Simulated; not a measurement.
Input and output of a self-consistent single point for YMg₆Cr (Amm2, 8 atoms in the cell) (unnamed code).

Level of theory: PBEsol, PAW files made with PBE (plane waves; the unnamed code).

The change in words: lattice scaled by 1.03. Reference geometry:
```
YMg6Cr
1.0
    4.99733     0.00000     0.00000
    0.00000     3.19746     5.54989
    0.00000    -3.19746     5.54989
Y Mg Cr
1 6 1
Direct
  0.00000   0.82591   0.82591
  0.00000   0.34061   0.82057
  0.00000   0.82057   0.34061
  0.00000   0.33761   0.33761
  0.50000   0.17674   0.66640
  0.50000   0.66640   0.17674
  0.50000   0.16681   0.16681
  0.50000   0.66534   0.66534
```
Moments meant for the start (each program seeds them in its own way; μB, in the order of the atoms Y Mg Mg Mg Mg Mg Mg Cr): 0.0 0.0 0.0 0.0 0.0 0.0 0.0 3.0.

Reference input (self-consistent single point, DFT, PBEsol, plane waves, PAW files made with PBE): basis.ecutwfc = 420 eV; kpoints.mp_grid.grid = 4 3 3; hamiltonian.xc = pbesol; hamiltonian.pseudopotentials = {kind: paw} (the program's default PAW files); magnetization.spin_polarized = true; scf.occupations.method = gaussian; scf.occupations.width = 0.272 eV. This run's input differs from it in these lines:

```diff
@@ -2,5 +2,5 @@
   lattice:
-    - [4.99733000, 0.00000000, 0.00000000]
-    - [0.00000000, 3.19746500, 5.54989400]
-    - [0.00000000, -3.19746500, 5.54989400]
+    - [5.14725000, 0.00000000, 0.00000000]
+    - [0.00000000, 3.29338900, 5.71639100]
+    - [0.00000000, -3.29338900, 5.71639100]
   atoms:
```

The program printed (abridged):

```
SCF iter   1: F=—  HF=-18615.444907 eV  |F-HF|=—  |Δ(HF+E_count)|=         —  Δρ=3.06e-2 (↑1.55e-2 ↓3.06e-2)  dr2=6.36e0  dr2_m=2.06e-1  M=3.710 μB ∫|m|=4.134 μB  β_m=0.30  ethr=3.10e-3  ⟨swp⟩=6.2  Hψ=5037  notcnv=0
Mixer restart at iter 1: flushing history
all-band conjugate gradients solve this SCF's bands
preconditioner: auto → Kerker (q_TF=auto, 2.378 Å⁻¹)
spin=Collinear: Kerker preconditioning applied to the charge; magnetization (m = ρ↑ − ρ↓) channel mixes plain (no charge-response kernel on spin).
   [... lines left out ...]
SCF iter  11: F=—  HF=-18615.100886 eV  |F-HF|=—  |Δ(HF+E_count)|=   1.87e-8  Δρ=4.50e-6 (↑4.50e-6 ↓7.24e-7)  dr2=5.95e-8  dr2_m=7.30e-9  M=4.143 μB ∫|m|=4.813 μB  β_m=0.92  ethr=4.18e-10  ⟨swp⟩=1.8  Hψ=1378  notcnv=0  defer=31
SCF iter  12: F=-18615.100886 eV  HF=-18615.100886 eV  |F-HF|=7.44e-9  |Δ(HF+E_count)|=   4.21e-9  Δρ=1.40e-6 (↑1.40e-6 ↓3.31e-7)  dr2=7.59e-9  dr2_m=5.41e-10  M=4.143 μB ∫|m|=4.813 μB  ethr=7.00e-11  ⟨swp⟩=8.5  Hψ=4286  notcnv=0
SCF 1 converged in 12 iterations: F = -18615.100886 eV  dr2 = 7.59e-9
Magnetization: 4.1430 μB (44.5715 up, 40.4285 down)
Absolute magnetization: 4.8131 μB (∫|ρ↑−ρ↓|, with the PAW one-centre terms)
Spin contamination: 0.5277 ħ² per cell (⟨S²⟩ above its minimum at these occupations)
Per-site moments (μB) at R_I (Å): [(0.008453491528189198, 1.3040198974777377), (-0.016227618284442333, 1.2998554562567926), (-0.016227618284442812, 1.2998554562567926), (0.004258044676855351, 1.3138987679951941), (-0.01919137700996822, [...]
Free energy (F): -18615.100886 eV
Internal energy: -18614.911579 eV  (E = F + TS)
E sigma→0 (E₀):  -18615.006233 eV
Entropy (-TS):   -0.189307 eV (-23.663 meV/atom)
Fermi energy:    6.459645 eV
--- Forces (eV/Å), atoms counted from 1 ---
  atom   1  Y      0.00000000     0.00000000    -0.10310062
   [... lines left out ...]
  atom   8  Cr     0.00000000     0.00000000     0.09864551
--- Stress (GPa, compression-positive) ---
       -2.360004       0.000000       0.000000
        0.000000      -2.855200       0.000000
        0.000000       0.000000      -2.554769
  P = ⅓ Tr σ = -2.5900 GPa (-25.900 kbar)
  The stress holds the Pulay correction. Without it, at fixed plane waves, as pw.x and ABINIT print it: P = -2.5964 GPa
```

The run converged in 12 iterations. Against the reference run the free energy goes up by 13.3 meV/atom, the pressure goes from 0.75 to -2.59 GPa, the largest force goes from 0.128 to 0.103 eV/Å and the size of the net moment hardly changes (0.50 to 0.52 μB/atom).

The starting cell comes from a database of computed structures (which also holds hypothetical and non-ambient phases and stackings), without a prior relaxation at this level. Its lattice was rescaled by a random factor within 2.5 % of one. For this run, on top of that: lattice scaled by 1.03. With one magnetic atom in the cell only a parallel order is possible. The unnamed code's pressure includes its estimate of the finite-basis (Pulay) stress.

Keys are those of the unnamed code.
